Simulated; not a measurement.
**(BAs)n/(GaN)m (110) superlattices, zinc blende type**

Atoms and period relaxed at a fixed in-plane lattice; gaps on the mesh and listed points. Materials are held in the type named, stable or not.

Computed with PBE (plane waves to 420 eV, PAW). No spin–orbit coupling; PBE gaps are too small against experiment.

```tsv
n/m	in-plane lattice	period (Å)	PBE gap (eV)
(1) 3/5	BAs	12.97	0.00
(2) 7/7	BAs	22.90	0.05
(3) 9/9	BAs	29.44	0.01
(4) 7/7	GaN	?	0.00
(5) 15/3	GaN	30.88	0.14
(6) 16/2	GaN	31.01	0.09
```

Fill in the missing entries.


- (4) 7/7, period (Å): 23.45
